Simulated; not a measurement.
# P4/mmm SrVHO2, magnetic orders

Take SrVHO2 (space group P4/mmm, No. 123; a = 3.843 Å, c = 3.638 Å; the structure type of the known oxyhydride SrVO2H, relaxed here) as the base.

Each order is relaxed in cell and atoms; arrows give the starting signs on the magnetic atoms.

Computed with PBEsol (PAW, no spin-orbit coupling).

Notes on the quantities. energy relative to the base: σ→0; to 0.01 eV only: unlike meshes or grids.

```csv
variant,energy relative to the base,volume per atom
base,0.00 eV/atom,10.75 Å³
"↑↓ start, q = (1/2, 1/2, 0), 10 atoms",-0.01 eV/atom,10.85 Å³
"↑↓ start, q = (0, 0, 1/2), 10 atoms",0.00 eV/atom,10.75 Å³
"↑↓ start, q = (0, 1/2, 1/2), 10 atoms",-0.01 eV/atom,10.91 Å³
"↑↓ start, q = (1/2, 1/2, 1/2), 10 atoms",-0.01 eV/atom,10.86 Å³
non-magnetic,0.00 eV/atom,10.75 Å³
"↑↓ start, q = (0, 1/2, 0), 10 atoms",-0.01 eV/atom,10.88 Å³
```

Other magnetic orders, which the real material may have, were not ruled out. No phonon test of stability was made. Seeded moments were not kept for the base and ↑↓ start, q = (0, 0, 1/2), 10 atoms. No Hubbard U is applied, and correlation can decide whether such a compound is a metal. Spin-polarised in the final run: ↑↓ start, q = (1/2, 1/2, 0), 10 atoms, ↑↓ start, q = (0, 1/2, 1/2), 10 atoms, ↑↓ start, q = (1/2, 1/2, 1/2), 10 atoms and ↑↓ start, q = (0, 1/2, 0), 10 atoms; the other runs are not.
